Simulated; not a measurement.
Electronic density of states of amorphous Si$_{24}$O$_{48}$W, density 2.45 g/cm³, on a 2×2×2 Γ-centred mesh with a Gaussian width of 0.1 eV; energies count from the Fermi level, whose place inside the gap is arbitrary. Cell and mesh are small, so fine structure isn't converged. Level of theory: PBE, scalar-relativistic without spin-orbit coupling (plane waves to 420 eV, PAW). Sampling: a 2×2×2 Γ-centred mesh; Fermi-Dirac width 0.01 eV; collinear spin, started from moments on atoms (at the end a net moment of 2.0 μB). The usual formal charges leave 6 electrons over, so the level spacing at the Fermi energy parts defect or band states and needn't be the band gap. The levels on both sides of the Fermi energy are of the majority spin. At PBE the levels at both edges of the gap are localised (band-tail or defect states).

It comes from a melt-quench run on a machine-learned potential (CHGNet), relaxed afterwards by DFT. O atoms were pushed apart under 1.9 Å during the dynamics, to hinder bonds among them. The hot cell started wider than the set density and was brought back towards it in steps. It is the lowest in DFT energy of 2 quenches. It is a model cell: composition and starting density were chosen by hand, and all elements were melted together. No dispersion term was used. Its final density is the set value, 2.45 g/cm³. Cooling (nominally 400 K/ps over its main leg) ran many orders faster than in experiment, which tends to leave more defects and strain. One small periodic cell is one sample of the glass; other quenches scatter about these values. The volume was held where the preparation left it and the shape relaxed, at a PBE pressure of 1.5 GPa. Stress components on the final sampling reach 1.7 GPa. Cycles of charging lowered its energy after that relaxation.

| E - EF (eV) | states/(eV atom) |
|---|---|
| -12.00 | 0.15 |
| -11.90 | 0.16 |
| -11.80 | 0.22 |
| -11.70 | 0.22 |
| -11.60 | 0.18 |
| -11.50 | 0.20 |
| -11.40 | 0.22 |
| -11.30 | 0.22 |
| -11.20 | 0.24 |
| -11.10 | 0.20 |
| -11.00 | 0.16 |
| -10.90 | 0.15 |
| -10.80 | 0.20 |
| -10.70 | 0.24 |
| -10.60 | 0.25 |
| -10.50 | 0.34 |
| -10.40 | 0.36 |
| -10.30 | 0.37 |
| -10.20 | 0.36 |
| -10.10 | 0.41 |
| -10.00 | 0.46 |
| -9.90 | 0.52 |
| -9.80 | 0.65 |
| -9.70 | 0.60 |
| -9.60 | 0.51 |
| -9.50 | 0.45 |
| -9.40 | 0.32 |
| -9.30 | 0.29 |
| -9.20 | 0.39 |
| -9.10 | 0.40 |
| -9.00 | 0.30 |
| -8.90 | 0.25 |
| -8.80 | 0.28 |
| -8.70 | 0.22 |
| -8.60 | 0.19 |
| -8.50 | 0.16 |
| -8.40 | 0.18 |
| -8.30 | 0.28 |
| -8.20 | 0.31 |
| -8.10 | 0.24 |
| -8.00 | 0.28 |
| -7.90 | 0.42 |
| -7.80 | 0.53 |
| -7.70 | 0.49 |
| -7.60 | 0.49 |
| -7.50 | 0.59 |
| -7.40 | 0.72 |
| -7.30 | 0.77 |
| -7.20 | 0.81 |
| -7.10 | 0.84 |
| -7.00 | 0.85 |
| -6.90 | 0.84 |
| -6.80 | 0.81 |
| -6.70 | 0.76 |
| -6.60 | 0.69 |
| -6.50 | 0.74 |
| -6.40 | 0.78 |
| -6.30 | 0.86 |
| -6.20 | 0.91 |
| -6.10 | 0.83 |
| -6.00 | 0.81 |
| -5.90 | 0.87 |
| -5.80 | 0.82 |
| -5.70 | 0.81 |
| -5.60 | 0.83 |
| -5.50 | 0.81 |
| -5.40 | 0.76 |
| -5.30 | 0.74 |
| -5.20 | 0.73 |
| -5.10 | 0.67 |
| -5.00 | 0.57 |
| -4.90 | 0.48 |
| -4.80 | 0.41 |
| -4.70 | 0.37 |
| -4.60 | 0.38 |
| -4.50 | 0.33 |
| -4.40 | 0.13 |
| -4.30 | 0.02 |
| -4.20 | 0.00 |
| -4.10 | 0.00 |
| -4.00 | 0.00 |
| -3.90 | 0.02 |
| -3.80 | 0.07 |
| -3.70 | 0.11 |
| -3.60 | 0.06 |
| -3.50 | 0.01 |
| -3.40 | 0.00 |
| -3.30 | 0.02 |
| -3.20 | 0.15 |
| -3.10 | 0.27 |
| -3.00 | 0.10 |
| -2.90 | 0.01 |
| -2.80 | 0.00 |
| -2.70 | 0.00 |
| -2.60 | 0.00 |
| -2.50 | 0.00 |
| -2.40 | 0.00 |
| -2.30 | 0.00 |
| -2.20 | 0.00 |
| -2.10 | 0.00 |
| -2.00 | 0.00 |
| -1.90 | 0.00 |
| -1.80 | 0.00 |
| -1.70 | 0.00 |
| -1.60 | 0.00 |
| -1.50 | 0.00 |
| -1.40 | 0.00 |
| -1.30 | 0.00 |
| -1.20 | 0.00 |
| -1.10 | 0.00 |
| -1.00 | 0.00 |
| -0.90 | 0.03 |
| -0.80 | 0.07 |
| -0.70 | 0.03 |
| -0.60 | 0.00 |
| -0.50 | 0.01 |
| -0.40 | 0.05 |
| -0.30 | 0.06 |
| -0.20 | 0.01 |
| -0.10 | 0.00 |
| 0.00 | 0.00 |
| 0.10 | 0.00 |
| 0.20 | 0.01 |
| 0.30 | 0.06 |
| 0.40 | 0.08 |
| 0.50 | 0.16 |
| 0.60 | 0.24 |
| 0.70 | 0.16 |
| 0.80 | 0.10 |
| 0.90 | 0.08 |
| 1.00 | 0.11 |
| 1.10 | 0.13 |
| 1.20 | 0.18 |
| 1.30 | 0.14 |
| 1.40 | 0.06 |
| 1.50 | 0.02 |
| 1.60 | 0.04 |
| 1.70 | 0.10 |
| 1.80 | 0.10 |
| 1.90 | 0.08 |
| 2.00 | 0.07 |
| 2.10 | 0.09 |
| 2.20 | 0.15 |
| 2.30 | 0.14 |
| 2.40 | 0.13 |
| 2.50 | 0.16 |
| 2.60 | 0.18 |
| 2.70 | 0.17 |
| 2.80 | 0.19 |
| 2.90 | 0.24 |
| 3.00 | 0.26 |
| 3.10 | 0.29 |
| 3.20 | 0.25 |
| 3.30 | 0.23 |
| 3.40 | 0.24 |
| 3.50 | 0.30 |
| 3.60 | 0.32 |
| 3.70 | 0.31 |
| 3.80 | 0.33 |
| 3.90 | 0.36 |
| 4.00 | 0.42 |
| 4.10 | 0.45 |
| 4.20 | 0.48 |
| 4.30 | 0.50 |

The level spacing at the Fermi energy on this mesh is 0.66 eV; the broadening fills part of it in the curve.
